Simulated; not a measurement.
Structure of molten In$_{9}$Ga$_{9}$Zn$_{9}$O$_{33}$N$_{2}$ (periodic cell): The frame is taken from the liquid, at a set temperature of 2300 K (mean kinetic temperature of the stretch 2153 K), run with the CHGNet potential and a short-range wall. O and N atoms were pushed apart under 1.9 Å during the dynamics, to hinder bonds among them. The volume is set by the preparation, not predicted. It is a model cell: composition and starting density were chosen by hand, and all elements were melted together. Levels lie close to the Fermi energy in this frame, and no moments were tried. The stretch lasted under a few ps.

```
Ga9In9Zn9N2O33
1.0
    9.19959     0.00000     0.00000
    0.00000     9.19959     0.00000
    0.00000     0.00000     9.19959
In Ga Zn O N
9 9 9 33 2
Direct
  0.46833   0.84267   0.29947
  0.66962   0.40829   0.66355
  0.27869   0.01029   0.72498
  0.53175   0.78819   0.89422
  0.96126   0.55049   0.45594
  0.89968   0.84637   0.84162
  0.23154   0.12285   0.39933
  0.69247   0.49476   0.32886
  0.78015   0.80057   0.16694
  0.15144   0.94571   0.15138
  0.06154   0.90619   0.48833
  0.92539   0.22170   0.59662
  0.26233   0.49503   0.33960
  0.46146   0.64007   0.57178
  0.47951   0.50247   0.07136
  0.88595   0.44540   0.90486
  0.72191   0.16273   0.00638
  0.20212   0.52688   0.70839
  0.38721   0.28677   0.75672
  0.07829   0.55093   0.07697
  0.99152   0.14542   0.87171
  0.23460   0.31781   0.03896
  0.60800   0.17492   0.35384
  0.61778   0.08375   0.67254
  0.43642   0.13446   0.04301
  0.73980   0.84235   0.51541
  0.99379   0.25725   0.22916
  0.11376   0.89806   0.89851
  0.83230   0.30856   0.06630
  0.70556   0.53690   0.87244
  0.66030   0.61383   0.51678
  0.27074   0.93805   0.52890
  0.54778   0.35894   0.24826
  0.01380   0.13501   0.40185
  0.60146   0.64777   0.16434
  0.16361   0.49812   0.52100
  0.73576   0.22419   0.53725
  0.95840   0.77000   0.60259
  0.46354   0.43679   0.60126
  0.89870   0.43112   0.67107
  0.20515   0.19604   0.85501
  0.83665   0.66663   0.29313
  0.74995   0.93433   0.00790
  0.11267   0.82007   0.30100
  0.33125   0.64016   0.75596
  0.36848   0.64414   0.40487
  0.27137   0.51605   0.15011
  0.75228   0.15306   0.81057
  0.33197   0.00784   0.22207
  0.98703   0.03765   0.68194
  0.69512   0.80843   0.72601
  0.87126   0.38403   0.37963
  0.96406   0.69956   0.99884
  0.47758   0.99460   0.86038
  0.67627   0.92473   0.33840
  0.21361   0.28350   0.25553
  0.04088   0.07143   0.08687
  0.61584   0.11669   0.15833
  0.42557   0.88005   0.06465
  0.45122   0.13509   0.58025
  0.09791   0.44198   0.86845
  0.45412   0.33237   0.98894
```

Computed with PBE, scalar-relativistic without spin-orbit coupling (plane waves to 420 eV, PAW). Sampling: the zone centre alone; Fermi-Dirac width 0.1 eV; no spin polarisation. One k-point is coarse where levels lie close to the Fermi energy, as here: forces can move by some tenths of an eV/Å on a denser mesh.

### Question
What static pressure (without the ions' kinetic part) does the frame have on this sampling and cutoff?

### Answer
109.8 kbar

### Question
Give the DFT forces beside those of the CHGNet potential, and the mean absolute difference of the components.

### Answer

```csv
atom,Fx,Fy,Fz,Fx CHGNet,Fy CHGNet,Fz CHGNet
In1,-0.87,-1.13,-1.59,-0.51,-1.12,-1.79
In2,1.02,1.34,1.66,0.88,1.41,1.75
In3,-0.31,-0.40,4.62,-0.19,-0.13,4.47
In4,1.31,-1.61,-0.03,1.76,-1.58,-0.35
In5,0.65,5.17,2.69,0.44,4.84,2.39
In6,-0.29,-0.24,-1.39,-0.16,-0.17,-1.29
In7,3.77,0.48,0.62,3.23,0.50,0.91
In8,-2.10,0.75,-1.95,-2.12,0.66,-1.85
In9,-0.15,3.72,-4.06,0.25,3.57,-4.04
Ga10,1.99,-4.13,-0.83,1.32,-3.64,-0.82
Ga11,-0.62,-1.49,0.08,-0.44,-1.11,-0.06
Ga12,0.24,-0.32,-1.26,0.37,-0.46,-1.06
Ga13,0.51,-1.98,1.04,0.31,-1.76,1.16
Ga14,0.60,-0.98,2.60,0.86,-0.87,2.74
Ga15,1.85,1.36,1.88,1.50,1.06,1.75
Ga16,-0.62,0.95,-0.79,-0.43,1.12,-0.42
Ga17,-0.36,-1.88,-0.47,-0.74,-1.95,0.07
Ga18,-4.01,-2.68,1.44,-3.85,-2.81,1.83
Zn19,0.63,0.82,0.44,0.35,0.67,0.35
Zn20,0.44,1.60,-0.88,0.20,1.29,-1.31
Zn21,1.15,-0.63,1.19,1.05,-0.91,1.12
Zn22,-0.12,-0.04,-0.89,-0.06,0.09,-1.13
Zn23,0.43,0.35,0.62,0.44,0.39,0.56
Zn24,0.68,-1.31,1.03,0.77,-1.20,1.34
Zn25,0.21,-2.18,0.63,0.44,-2.20,0.53
Zn26,0.51,-1.50,1.38,0.58,-1.51,1.23
Zn27,-1.33,-0.15,-0.87,-1.29,-0.33,-0.88
O28,1.74,0.39,-0.38,1.82,0.38,-0.86
O29,2.66,2.02,-0.09,2.48,1.97,0.00
O30,-0.26,-0.95,-0.37,-0.26,-0.94,-0.21
O31,-0.30,0.84,0.81,-0.50,0.91,0.81
O32,-1.45,-1.83,-2.02,-2.08,-1.91,-1.99
O33,-1.35,0.45,0.89,-1.27,0.73,0.92
O34,-1.38,-1.20,2.32,-1.44,-1.59,2.30
O35,-2.22,-0.57,-0.84,-2.58,-0.65,-0.73
O36,0.32,-1.25,-1.39,0.49,-1.00,-1.55
O37,-2.00,-1.39,-0.79,-1.94,-1.70,-0.77
O38,0.05,-0.39,-1.80,0.24,-0.46,-1.70
O39,-1.87,-1.34,0.62,-1.69,-1.13,0.50
O40,0.35,-1.56,-0.47,0.50,-1.32,-0.53
O41,0.70,-0.53,-1.15,1.23,-0.57,-1.07
O42,3.80,-4.58,5.10,3.67,-4.48,5.14
O43,0.52,0.56,-1.92,0.40,0.64,-2.18
O44,-0.83,0.13,0.74,-0.53,0.27,0.85
O45,5.05,4.54,0.39,4.35,4.13,0.09
O46,0.77,2.62,-1.47,0.47,2.15,-1.69
O47,0.21,2.02,-1.95,0.31,2.09,-1.68
O48,1.05,1.27,0.68,1.20,1.12,0.73
O49,-1.05,2.68,2.13,-1.05,2.41,2.02
O50,0.25,1.47,-1.17,0.27,1.45,-1.48
O51,-0.55,1.03,-0.28,-0.69,1.33,-0.24
O52,1.00,-3.50,-2.06,1.28,-3.30,-2.09
O53,-0.68,-1.44,1.16,-1.00,-1.58,1.32
O54,-1.13,3.37,-2.54,-1.00,3.23,-2.67
O55,-0.46,0.33,1.68,-0.29,0.36,1.73
O56,-0.35,2.15,0.26,-0.22,1.95,0.03
O57,-3.59,4.93,-1.04,-3.29,4.78,-0.64
O58,-1.02,-0.74,0.50,-0.86,-0.60,0.08
O59,0.21,-2.78,0.14,0.23,-2.50,0.60
O60,-1.79,1.05,-0.53,-1.89,0.96,-0.62
N61,-0.39,0.07,1.88,-0.27,0.50,1.79
N62,-1.19,-1.76,-3.96,-1.07,-1.48,-3.40
```
(forces in eV/Å)
Mean absolute difference 0.183 eV/Å against an r.m.s. DFT component of 1.76 eV/Å.
